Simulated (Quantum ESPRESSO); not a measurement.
A self-consistent single point of Sc₃Si₃Ir (Pnma, 28 atoms in the cell) with Quantum ESPRESSO

Level of theory: LDA (PW92), PseudoDojo standard norm-conserving (LDA) pseudopotentials (plane waves; Quantum ESPRESSO).

Input as run:

```fortran
&CONTROL
   calculation = 'scf'
   prefix = 'sc3si3ir'
   outdir = './tmp'
   pseudo_dir = './'
   tprnfor = .true.
   tstress = .true.
/
&SYSTEM
   ibrav = 8
   celldm(1) = 22.0240965784
   celldm(2) = 0.347475900177
   celldm(3) = 0.874949483682
   nat = 28
   ntyp = 3
   ecutwfc = 80
   occupations = 'smearing'
   smearing = 'fermi-dirac'
   degauss = 0.0073499
/
&ELECTRONS
   conv_thr = 1.0e-11
/
ATOMIC_SPECIES
Sc    44.9559  Sc.upf
Si    28.0850  Si.upf
Ir   192.2170  Ir.upf
ATOMIC_POSITIONS {angstrom}
Sc    0.2305289770    1.0124275000    8.9439904330
Sc   11.4241210230    3.0372825000    1.2532395670
Sc    5.5967960230    3.0372825000    3.8453754330
Sc    6.0578539770    1.0124275000    6.3518545670
Sc    7.0172647650    1.0124275000    9.3800239878
Sc    4.6373852350    3.0372825000    0.8172060122
Sc   10.4647102350    3.0372825000    4.2814089878
Sc    1.1899397650    1.0124275000    5.9158210122
Sc    9.3180092215    1.0124275000    6.7175272348
Sc    2.3366407785    3.0372825000    3.4797027652
Sc    8.1639657785    3.0372825000    1.6189122348
Sc    3.4906842215    1.0124275000    8.5783177652
Si    9.5754604400    1.0124275000    0.1408237463
Si    2.0791895600    3.0372825000   10.0564062537
Si    7.9065145600    3.0372825000    5.2394387463
Si    3.7481354400    1.0124275000    4.9577912537
Si    9.8155462300    1.0124275000    2.5413536606
Si    1.8391037700    3.0372825000    7.6558763394
Si    7.6664287700    3.0372825000    7.6399686606
Si    3.9882212300    1.0124275000    2.5572613394
Si    6.3565626565    1.0124275000    1.9647003041
Si    5.2980873435    3.0372825000    8.2325296959
Si   11.1254123435    3.0372825000    7.0633153041
Si    0.5292376565    1.0124275000    3.1339146959
Ir    7.8844872715    1.0124275000    3.9708013620
Ir    3.7701627285    3.0372825000    6.2264286380
Ir    9.5974877285    3.0372825000    9.0694163620
Ir    2.0571622715    1.0124275000    1.1278136380
K_POINTS {automatic}
2 5 2  1 1 1
```

Log, with long lists cut:

```
     G-vector sticks info
     --------------------
     sticks:   dense  smooth     PW     G-vecs:    dense   smooth      PW
     Sum        4295    4295   1175               313883   313883   45103

     bravais-lattice index     =            8
     lattice parameter (alat)  =      22.0241  a.u.
     unit-cell volume          =    3247.8950 (a.u.)^3
     number of atoms/cell      =           28
     number of atomic types    =            3
     number of electrons       =       248.00
     number of Kohn-Sham states=          149
     kinetic-energy cutoff     =      80.0000  Ry
     charge density cutoff     =     320.0000  Ry
     scf convergence threshold =      1.0E-11
     mixing beta               =       0.7000
     number of iterations used =            8  plain     mixing
     Exchange-correlation= SLA  PW   NOGX NOGC
                           (   1   4   0   0   0   0   0)

     crystal axes: (cart. coord. in units of alat)
               a(1) = (   1.000000   0.000000   0.000000 )
               a(2) = (   0.000000   0.347476   0.000000 )
               a(3) = (   0.000000   0.000000   0.874949 )

     reciprocal axes: (cart. coord. in units 2 pi/alat)
               b(1) = (  1.000000  0.000000  0.000000 )
               b(2) = (  0.000000  2.877897  0.000000 )
               b(3) = (  0.000000  0.000000  1.142923 )

     ./Sc.upf
     Pseudo is Norm-conserving + core correction, Zval = 11.0
     Using radial grid of 1622 points,  6 beta functions with:

     ./Si.upf
     Pseudo is Norm-conserving + core correction, Zval =  4.0
     Using radial grid of 1510 points,  6 beta functions with:

     ./Ir.upf
     Pseudo is Norm-conserving + core correction, Zval = 17.0
     Using radial grid of 1296 points,  8 beta functions with:

     atomic species   valence    mass     pseudopotential
     Sc               11.00    44.95590     Sc( 1.00)
     Si                4.00    28.08500     Si( 1.00)
     Ir               17.00   192.21700     Ir( 1.00)

      8 Sym. Ops., with inversion, found ( 6 have fractional translation)

   Cartesian axes

     site n.     atom                  positions (alat units)
         1        Sc     tau(   1) = (   0.0197800   0.0868690   0.7674182  )
         2        Sc     tau(   2) = (   0.9802200   0.2606069   0.1075313  )
         3        Sc     tau(   3) = (   0.4802200   0.2606069   0.3299435  )
         4        Sc     tau(   4) = (   0.5197800   0.0868690   0.5450060  )
         5        Sc     tau(   5) = (   0.6021000   0.0868690   0.8048310  )
         6        Sc     tau(   6) = (   0.3979000   0.2606069   0.0701185  )
   [... 17 lines left out ...]
        24        Si     tau(  24) = (   0.0454100   0.0868690   0.2688982  )
        25        Ir     tau(  25) = (   0.6765100   0.0868690   0.3407053  )
        26        Ir     tau(  26) = (   0.3234900   0.2606069   0.5342442  )
        27        Ir     tau(  27) = (   0.8234900   0.2606069   0.7781801  )
        28        Ir     tau(  28) = (   0.1765100   0.0868690   0.0967694  )

     number of k points=     3  Fermi-Dirac smearing, width (Ry)=  0.0073
                       cart. coord. in units 2pi/alat
        k(    1) = (   0.2500000   0.2877897   0.2857308), wk =   0.8000000
        k(    2) = (   0.2500000   0.8633692   0.2857308), wk =   0.8000000
        k(    3) = (   0.2500000  -1.4389487   0.2857308), wk =   0.4000000

     Dense  grid:   313883 G-vectors     FFT dimensions: ( 128,  48, 120)

     Initial potential from superposition of free atoms

     starting charge     247.9656, renormalised to     248.0000

     Self-consistent Calculation

     iteration #  1     ecut=    80.00 Ry     beta= 0.70
     Davidson diagonalization with overlap
     ethr =  1.00E-02,  avg # of iterations =  2.0

     Threshold (ethr) on eigenvalues was too large:
     Diagonalizing with lowered threshold

     Davidson diagonalization with overlap
     ethr =  3.40E-04,  avg # of iterations =  5.0

     total energy              =   -2184.35215970 Ry
     estimated scf accuracy    <       1.03307167 Ry

     iteration #  2     ecut=    80.00 Ry     beta= 0.70
     Davidson diagonalization with overlap
     ethr =  4.17E-04,  avg # of iterations = 12.0

     total energy              =   -2181.81141903 Ry
     estimated scf accuracy    <      30.23517941 Ry

     iteration #  3     ecut=    80.00 Ry     beta= 0.70
     Davidson diagonalization with overlap
     ethr =  4.17E-04,  avg # of iterations = 14.7

     total energy              =   -2184.62685713 Ry
     estimated scf accuracy    <       2.07718838 Ry

   [... 16 blocks of this kind left out ...]

     iteration # 20     ecut=    80.00 Ry     beta= 0.70
     Davidson diagonalization with overlap
     ethr =  1.00E-13,  avg # of iterations =  6.0

     total energy              =   -2184.87994170 Ry
     estimated scf accuracy    <          8.2E-11 Ry

     iteration # 21     ecut=    80.00 Ry     beta= 0.70
     Davidson diagonalization with overlap
     ethr =  1.00E-13,  avg # of iterations =  4.0

     End of self-consistent calculation

          k = 0.2500 0.2878 0.2857 ( 39205 PWs)   bands (ev):

   -80.1019 -80.1019 -80.1019 -80.1019 -36.9151 -36.9141 -36.9123 -36.9112
   -36.8114 -36.8108 -36.8102 -36.8102 -36.8088 -36.8087 -36.8063 -36.8060
   -36.6652 -36.6617 -36.6556 -36.6531 -36.6439 -36.6433 -36.6423 -36.6420
   [... 16 lines left out ...]

          k = 0.2500 0.8634 0.2857 ( 39257 PWs)   bands (ev):

   -80.1019 -80.1019 -80.1019 -80.1019 -36.9130 -36.9124 -36.9112 -36.9105
   -36.8160 -36.8158 -36.8154 -36.8153 -36.8060 -36.8060 -36.8044 -36.8042
   -36.6603 -36.6585 -36.6538 -36.6526 -36.6448 -36.6445 -36.6432 -36.6431
   [... 16 lines left out ...]

          k = 0.2500-1.4389 0.2857 ( 39288 PWs)   bands (ev):

   -80.1019 -80.1019 -80.1019 -80.1019 -36.9110 -36.9110 -36.9109 -36.9109
   -36.8186 -36.8186 -36.8185 -36.8185 -36.8038 -36.8038 -36.8036 -36.8036
   -36.6548 -36.6548 -36.6546 -36.6546 -36.6449 -36.6449 -36.6444 -36.6444
   [... 16 lines left out ...]

     the Fermi energy is    12.1257 ev

!    total energy              =   -2184.87994170 Ry
     estimated scf accuracy    <          2.0E-12 Ry
     smearing contrib. (-TS)   =      -0.03284181 Ry
     internal energy E=F+TS    =   -2184.84709989 Ry

     The total energy is F=E-TS. E is the sum of the following terms:
     one-electron contribution =    -819.96951348 Ry
     hartree contribution      =     498.11323699 Ry
     xc contribution           =    -401.72697841 Ry
     ewald contribution        =   -1461.26384499 Ry

     convergence has been achieved in  21 iterations

     Forces acting on atoms (cartesian axes, Ry/au):

     atom    1 type  1   force =    -0.00272755    0.00000000    0.00145199
     atom    2 type  1   force =     0.00272755    0.00000000   -0.00145199
     atom    3 type  1   force =     0.00272755    0.00000000    0.00145199
     atom    4 type  1   force =    -0.00272755    0.00000000   -0.00145199
     atom    5 type  1   force =     0.00177440    0.00000000   -0.00459023
     atom    6 type  1   force =    -0.00177440    0.00000000    0.00459023
   [... 17 lines left out ...]
     atom   24 type  2   force =     0.00363660    0.00000000   -0.00541572
     atom   25 type  3   force =     0.00186107   -0.00000000    0.00145610
     atom   26 type  3   force =    -0.00186107    0.00000000   -0.00145610
     atom   27 type  3   force =    -0.00186107    0.00000000    0.00145610
     atom   28 type  3   force =     0.00186107   -0.00000000   -0.00145610

     Total force =     0.032357     Total SCF correction =     0.000005

          total   stress  (Ry/bohr**3)                   (kbar)     P=      -73.25
  -0.00047379   0.00000000   0.00000000          -69.70        0.00        0.00
   0.00000000  -0.00053226   0.00000000            0.00      -78.30        0.00
   0.00000000   0.00000000  -0.00048776            0.00        0.00      -71.75

   JOB DONE.
```

The run converged in 21 iterations.

The starting cell comes from a database of computed structures (which also holds hypothetical and non-ambient phases and stackings), without a prior relaxation at this level. Spin polarisation is off. With a pressure of about -7 GPa the cell is away from its equilibrium volume at this level.

Cost on one core of a shared machine: roughly 30 min.
